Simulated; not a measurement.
Consider Pb in the fcc (Cu type) structure (space group Fm-3m, No. 225; a = 4.931 Å).

Now apply this change: a hydrostatic pressure of 7 GPa.

Levels (PAW): PBEsol (420 eV, no SOC); PBEsol+SOC (420 eV, with spin-orbit coupling).

The geometry is relaxed with PBEsol.

PBEsol pressure: 7.0 GPa

Question: How does going to PBEsol+SOC change the pressure?

Answer: The pressure shrinks by 0.5 GPa to 6.5 GPa.

Single points use the geometry relaxed with PBEsol. Differences between runs with and without spin-orbit coupling are approximate. Load acts through the strain it causes; cell and atoms are relaxed under it. Stability against distortions was not tested. No other phases were tried under pressure.
